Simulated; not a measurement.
```
CELL_PARAMETERS angstrom
      2.55799     0.00000     0.00000
     -1.27900     2.21529     0.00000
      0.00000     0.00000    44.17850
ATOMIC_POSITIONS crystal
  B  0.00000 0.00000 0.99992
  N  0.00000 0.00000 0.03575
  B  0.66667 0.33333 0.04764
  N  0.66667 0.33333 0.08317
  B  0.33333 0.66667 0.09510
  N  0.33333 0.66667 0.13092
  B  0.66667 0.33333 0.14292
  N  0.66667 0.33333 0.17873
  B  0.33333 0.66667 0.19062
  N  0.33333 0.66667 0.22614
  B  0.00000 0.00000 0.23807
  N  0.00000 0.00000 0.27391
  B  0.33333 0.66667 0.28579
  N  0.33333 0.66667 0.32132
  B  0.66667 0.33333 0.33325
  N  0.66667 0.33333 0.36909
  B  0.33333 0.66667 0.38097
  N  0.33333 0.66667 0.41650
  B  0.00000 0.00000 0.42843
  N  0.00000 0.00000 0.46426
  B  0.33333 0.66667 0.47625
  N  0.33333 0.66667 0.51206
  B  0.00000 0.00000 0.52395
  N  0.00000 0.00000 0.55948
  B  0.66667 0.33333 0.57141
  N  0.66667 0.33333 0.60724
  B  0.00000 0.00000 0.61913
  N  0.00000 0.00000 0.65466
  B  0.33333 0.66667 0.66658
  N  0.33333 0.66667 0.70242
  B  0.00000 0.00000 0.71430
  N  0.00000 0.00000 0.74983
  B  0.66667 0.33333 0.76177
  N  0.66667 0.33333 0.79759
  B  0.00000 0.00000 0.80959
  N  0.00000 0.00000 0.84539
  B  0.66667 0.33333 0.85728
  N  0.66667 0.33333 0.89281
  B  0.33333 0.66667 0.90474
  N  0.33333 0.66667 0.94057
  B  0.66667 0.33333 0.95246
  N  0.66667 0.33333 0.98799
```

Calculation: PBE (plane waves to 420 eV, PAW). Spin–orbit coupling is left out; PBE gaps are too small against experiment. Its k-point mesh 9×9×1, Fermi–Dirac width 0.01 eV.

### Question
Which polytype is this, and how does it compare with the cubic form?

### Answer
BN 21R (hchhchc), stacking ACBCBABCBABACABACACBC, hexagonality 57 %, space group R3m (a stacking that need not occur in nature); +8.5 meV/atom against 3C, layer spacing over a = 0.8224 (ideal 0.8165).
